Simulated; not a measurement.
Take Pt in the fcc (Cu type) structure (space group Fm-3m, No. 225) as the base.

```
CELL_PARAMETERS angstrom
      0.00000     1.98513     1.98513
      1.98513     0.00000     1.98513
      1.98513     1.98513     0.00000
ATOMIC_POSITIONS crystal
  Pt 0.00000 0.00000 0.00000
```

Cartesian axes are those of the cell as printed.

Computed with plane-wave PAW DFT at the PBE level (unnamed code 420 eV), without spin-orbit coupling.

Base values:

| Item | Value |
|---|---|
| Shortest interatomic distance | 2.807 Å |
| Band gap | zero |

The change: a free-standing slab of 2 layers (2 atoms, 1 a layer) is cut normal to [111], with 15 Å of vacuum and the in-plane cell held at bulk.

Question: Estimate the effect on the excess energy per area of both faces, shortest interatomic distance and band gap.

Answer: The excess energy per area of both faces (slab less bulk energy over the cell's area: twice a surface energy) comes out as 3.10 J/m² (uncertain by up to 0.05 J/m²); the shortest interatomic distance is still 2.807 Å; the band gap remains zero.

The excess energy carries the mismatch between the slab's and the bulk's meshes. No phonon test of stability was made. The final runs are not spin-polarised.
